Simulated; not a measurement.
Base system: TaN in the rock salt structure (space group Fm-3m, No. 225).

```xyz
2
Lattice="0.0000 2.2085 2.2085 2.2085 0.0000 2.2085 2.2085 2.2085 0.0000" Properties=species:S:1:pos:R:3 pbc="T T T"
N      0.0000     0.0000     0.0000
Ta     2.2085     2.2085     2.2085
```

Cartesian axes are those of the cell as printed.

All numbers come from plane-wave PAW DFT at the PBE level (unnamed code 420 eV), no SOC.

Base values:

| Item | Result |
|---|---|
| Volume per atom | 10.77 Å³ |
| Pressure | 0.0 GPa |

Perturbation: compressive biaxial strain of 0.66 % in the plane normal to [001], as in epitaxy on a mismatched substrate; the out-of-plane cell vector and the atoms relax.

Question: How does this affect the volume per atom?

Answer: The volume per atom drops by 0.11 Å³, from 10.77 Å³ to 10.66 Å³.

Question: What does the calculation give for the energy relative to the base after the change?

Answer: The energy increases by 2.4 meV/atom.

Question: Predict the new pressure.

Answer: The pressure (mean of the normal stresses, compression positive) goes from zero to 3.6 GPa.

Without a gap, meshes like the base's 18×18×18 leave anisotropic stresses uncertain by several tenths of a GPa, and small strain energies with them. Stability against distortions was not tested. All final runs are without spin polarisation. This is not the structure that TaN has at room temperature and ambient pressure.
